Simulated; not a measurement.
Electronic density of states of amorphous La6B18O36, density 3.44 g/cm³, on a 2×2×2 Γ-centred mesh with a Gaussian width of 0.1 eV; energies count from the Fermi level, whose place inside the gap is arbitrary. Cell and mesh are small, so fine structure isn't converged. The numbers are results of PBE, scalar-relativistic without spin-orbit coupling (plane waves to 420 eV, PAW), not measurements. Sampling: a 2×2×2 Γ-centred mesh; Fermi-Dirac width 0.02 eV; no spin polarisation. The steep rise at the upper edge of the gap comes from the empty La 4f levels, which are narrow and localised on the La atoms and which PBE tends to place too low; they are no defect states. The few spread-out levels at the lower edge are the tail of the O 2p valence band.

It comes from a melt-quench run on a machine-learned potential (CHGNet), relaxed afterwards by DFT. O atoms were pushed apart under 1.9 Å during the dynamics, to hinder bonds among them. The hot cell started wider than the set density and was brought back towards it in steps. It is the lowest in DFT energy of 2 quenches. It is a model cell: composition and starting density were chosen by hand, and all elements were melted together. No dispersion term was used. Its density started from a set value of 3.33 and ended at 3.44 g/cm³. Cooling (nominally 300 K/ps over its main leg) ran many orders faster than in experiment, which tends to leave more defects and strain. Values belong to this one cell and scatter from quench to quench. Volume and shape were free in the relaxation.

(E - EF (eV), states/(eV atom)): (-12.00, 0.00); (-11.90, 0.00); (-11.80, 0.00); (-11.70, 0.00); (-11.60, 0.00); (-11.50, 0.00); (-11.40, 0.02); (-11.30, 0.13); (-11.20, 0.15); (-11.10, 0.08); (-11.00, 0.21); (-10.90, 0.29); (-10.80, 0.12); (-10.70, 0.14); (-10.60, 0.30); (-10.50, 0.22); (-10.40, 0.15); (-10.30, 0.19); (-10.20, 0.19); (-10.10, 0.15); (-10.00, 0.16); (-9.90, 0.22); (-9.80, 0.21); (-9.70, 0.13); (-9.60, 0.18); (-9.50, 0.21); (-9.40, 0.18); (-9.30, 0.10); (-9.20, 0.19); (-9.10, 0.26); (-9.00, 0.35); (-8.90, 0.21); (-8.80, 0.21); (-8.70, 0.25); (-8.60, 0.25); (-8.50, 0.18); (-8.40, 0.12); (-8.30, 0.24); (-8.20, 0.24); (-8.10, 0.09); (-8.00, 0.01); (-7.90, 0.01); (-7.80, 0.06); (-7.70, 0.15); (-7.60, 0.10); (-7.50, 0.07); (-7.40, 0.19); (-7.30, 0.31); (-7.20, 0.43); (-7.10, 0.54); (-7.00, 0.52); (-6.90, 0.51); (-6.80, 0.56); (-6.70, 0.48); (-6.60, 0.45); (-6.50, 0.49); (-6.40, 0.51); (-6.30, 0.51); (-6.20, 0.52); (-6.10, 0.51); (-6.00, 0.47); (-5.90, 0.46); (-5.80, 0.50); (-5.70, 0.41); (-5.60, 0.41); (-5.50, 0.45); (-5.40, 0.43); (-5.30, 0.42); (-5.20, 0.39); (-5.10, 0.38); (-5.00, 0.37); (-4.90, 0.46); (-4.80, 0.55); (-4.70, 0.54); (-4.60, 0.57); (-4.50, 0.55); (-4.40, 0.54); (-4.30, 0.62); (-4.20, 0.69); (-4.10, 0.67); (-4.00, 0.70); (-3.90, 0.77); (-3.80, 0.81); (-3.70, 0.87); (-3.60, 0.81); (-3.50, 0.71); (-3.40, 0.80); (-3.30, 0.84); (-3.20, 0.70); (-3.10, 0.68); (-3.00, 0.68); (-2.90, 0.56); (-2.80, 0.50); (-2.70, 0.58); (-2.60, 0.67); (-2.50, 0.77); (-2.40, 0.59); (-2.30, 0.29); (-2.20, 0.23); (-2.10, 0.22); (-2.00, 0.11); (-1.90, 0.01); (-1.80, 0.00); (-1.70, 0.00); (-1.60, 0.00); (-1.50, 0.00); (-1.40, 0.00); (-1.30, 0.00); (-1.20, 0.00); (-1.10, 0.00); (-1.00, 0.00); (-0.90, 0.00); (-0.80, 0.00); (-0.70, 0.00); (-0.60, 0.00); (-0.50, 0.00); (-0.40, 0.00); (-0.30, 0.00); (-0.20, 0.00); (-0.10, 0.00); (0.00, 0.00); (0.10, 0.00); (0.20, 0.00); (0.30, 0.00); (0.40, 0.00); (0.50, 0.00); (0.60, 0.00); (0.70, 0.00); (0.80, 0.00); (0.90, 0.00); (1.00, 0.00); (1.10, 0.00); (1.20, 0.00); (1.30, 0.00); (1.40, 0.00); (1.50, 0.00); (1.60, 0.00); (1.70, 0.00); (1.80, 0.00); (1.90, 0.02); (2.00, 0.21); (2.10, 0.84); (2.20, 1.80)

The gap between localised states on this mesh is 4.12 eV; the broadening fills part of it in the curve.
